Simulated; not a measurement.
Li on a cation site across 3 hosts. Calculation: PBE, PAW (plane waves to 420 eV). Charged cells are image-corrected; levels hold to tenths of an eV, spin–orbit coupling is left out, only levels at least 0.1 eV inside the gap count, hosts with a level within 0.25 eV of an edge are left out, and each defect is the lowest state found from one start.

```
host           site at the start     sites, k-points  gap (eV)  localised charge states  levels above the VBM (eV)
-------------  -----------------  ------------------  --------  -----------------------  -------------------------
wurtzite ZnO         the Zn site   96, 2×2×2 shifted      0.74                       −1        none; −1 throughout
rock-salt PbS        the Pb site   64, 2×2×2 shifted      0.49                       −1        none; −1 throughout
beta Ga2O3        the Ga(2) site  120, 2×2×2 shifted      2.01                   −1, −2               (−1/−2) 0.68
```

The lowest level as a share of the gap: beta Ga2O3: 0.68 / 2.01 = 0.34. No level in wurtzite ZnO, rock-salt PbS.
